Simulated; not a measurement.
By hand: surface energy of the Pt(997) slab, the mean of its two faces

Subject: the surface energy of the Pt(997) slab, the mean of its two faces. Reaction: 36 Pt (fcc) → cell A.

A: a slab of Pt (fcc, Fm-3m) cut along (997), 36 atoms, oblique cell of 2.81 × 22.64 Å (57.3 Å²), symmetry P-1, 9.2 Å thick under 16 Å of vacuum, in-plane vectors held at the crystal's; a stepped surface, so the atoms lie at many closely spaced heights and not in a few flat planes; all atoms within 0.5 Å of the crystal's sites, so no reconstruction; spin state with PBE: run without spin.

Method: PAW, neutral cells at 0 K with nuclei at rest, on structures from PBE. The program runs with its PAW set soft_1. Other levels take these structures. The lattices are those relaxed with PBE, so at other levels the solids can be strained, which adds to the spread. Larger cells are relaxed from a start prepared with the learned potential CHGNet, on a coarser mesh till forces fall under 0.03 eV/Å, which some starts already meet. A dispersion term (D3(BJ), or D4 for r2SCAN) was computed beside these levels and is taken off wherever the name lacks it. Spin-orbit coupling is left out.

Total energies of the cells in eV, at zero smearing width. They compare only within one column; the weights balance every element.

```json
[
 {"cell": "A: Pt(997) slab", "atoms": "36", "weight": "+1", "r2SCAN": "-451364.37035", "PBE+D3(BJ)": "-450899.04974"},
 {"cell": "Pt (fcc)", "atoms": "1", "weight": "−36", "r2SCAN": "-12538.24784", "PBE+D3(BJ)": "-12525.45983"}
]
```

r2SCAN: (-451364.37035) − 36 × (-12538.24784) = 12.5518 eV; dividing by 2 × 57.288 Å² and converting at 16.022 J/m² per eV/Å² gives 1.76 J/m².

PBE+D3(BJ): (-450899.04974) − 36 × (-12525.45983) = 17.5042 eV; dividing by 2 × 57.288 Å² and converting at 16.022 J/m² per eV/Å² gives 2.45 J/m².
